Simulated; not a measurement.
# Relaxation of the atoms of the (001) slab of Ru (cut from a parent of space group no. 194; 4 atoms in the cell) at several settings

```xyz
4
Lattice="2.6772 0.0000 0.0000 -1.3386 2.3186 0.0000 0.0000 0.0000 18.4022" Properties=species:S:1:pos:R:3 pbc="T T T"
Ru     0.0000     1.5457     8.1341
Ru     1.3386     0.7728     6.0000
Ru     0.0000     1.5457    12.4022
Ru     1.3386     0.7728    10.2681
```

Base: PBE, PAW files. Its settings: basis.ecutwfc = 420 eV; kpoints.mp_grid.grid = 11 11 1; hamiltonian.xc = pbe; hamiltonian.pseudopotentials = {kind: paw} (an earlier, softer set of the program's PAW files); scf.occupations.method = cold; scf.occupations.width = 0.1 eV.

Each line gives the change from the base single point and the result:

- atoms moved at random; relax: default → atoms; relax.f_tol: default → 0.005 eV/Å: pressure averaged over the cell with its vacuum 0.38 GPa; largest force (vector length) 0.002 eV/Å; relaxation steps 6; free energy against the base single point -4.2 meV/atom.
- atoms moved at random; relax: default → atoms; relax.f_tol: default → 0.03 eV/Å: pressure averaged over the cell with its vacuum 0.35 GPa; largest force (vector length) 0.025 eV/Å; relaxation steps 4; free energy against the base single point -4.1 meV/atom.
- atoms moved at random; scf.convergence.dr2_threshold: default (1e-07 eV) → 0.001 eV; relax: default → atoms; relax.f_tol: default → 0.03 eV/Å: pressure averaged over the cell with its vacuum 0.34 GPa; largest force (vector length) 0.025 eV/Å; relaxation steps 3; free energy against the base single point -4.1 meV/atom.

The starting cell comes from a database of computed structures (which also holds hypothetical and non-ambient phases and stackings), without a prior relaxation at this level. The slab is cut from that crystal, and its faces are unrelaxed in the base single point only; the other runs relax all atoms in the fixed cell. Its lattice was rescaled in the plane by a random factor within 2.5 % of one. Spin polarisation is off.

Keys are those of the program.
